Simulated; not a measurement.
MgO₂H₂ (P-3m1, No. 164) was calculated with PBE (PAW).

Numerical settings: plane-wave cutoff 520 eV, 12×12×8 k mesh (along the axes of the cell as run), Fermi–Dirac smearing 0.01 eV, scalar-relativistic PAW data made under PBE.

Cell (relaxed at this level):

```
CELL_PARAMETERS angstrom
      1.59529    -2.76313     0.00000
      1.59529     2.76313     0.00000
      0.00000     0.00000     4.83156
ATOMIC_POSITIONS crystal
  Mg 0.00000 0.00000 0.00000
  H  0.33333 0.66667 0.41574
  H  0.66667 0.33333 0.58426
  O  0.33333 0.66667 0.21536
  O  0.66667 0.33333 0.78464
```

Question: Predict the bulk modulus B0 and band gap.

Answer: 
bulk modulus B0: 28.3 GPa
band gap: 4.15 eV (direct)

Note: the bulk modulus comes from volumes at which shape and atoms were relaxed.

It cost around 2.8 core-minutes (rough) of CPU time.

The program is a code for electronic structure.
